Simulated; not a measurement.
Band offsets of Ge less Si at a (110) junction, both in the diamond structure, with Si strained to the lattice of Ge, plain interfaces, from a 7/7 superlattice relaxed at PBE. Every level ran on that geometry; hybrids on coarser meshes. PBE makes the lattice of Ge too long, which lowers Ge's conduction edge at Γ and narrows its gap, so the sign of the conduction offset and the type I line-up may not hold at the measured lattice.

Levels used, each named beside its values: PBE (plane waves to 420 eV, PAW); HSE06 (plane waves to 420 eV, PAW); HSE06 with spin-orbit coupling (plane waves to 420 eV, PAW). Geometries and values that name no level are of the first. Values not marked SOC have no spin–orbit coupling; PBE gaps are too small against experiment. Its k-point mesh 8×6×1, Fermi–Dirac width 0.01 eV. HSE06 ran on meshes of its own (5×4×5, 4×3×1, 4×3×5, 4×3×4); its edges and gaps are taken over the mesh and over extra points off it, mostly where PBE has its edges.

```json
[
 {"level": "HSE06", "valence offset (eV)": "+0.35", "conduction offset (eV)": "-0.18", "alignment": "type I"},
 {"level": "HSE06+SOC", "valence offset (eV)": "+0.44", "conduction offset (eV)": "-0.17", "alignment": "type I"}
]
```

### Question
Why is there no PBE row?

### Answer
PBE closes the gap, or all but closes it, in a layer or in the superlattice, so band counts don't tell its edges and its line-up can't be trusted.
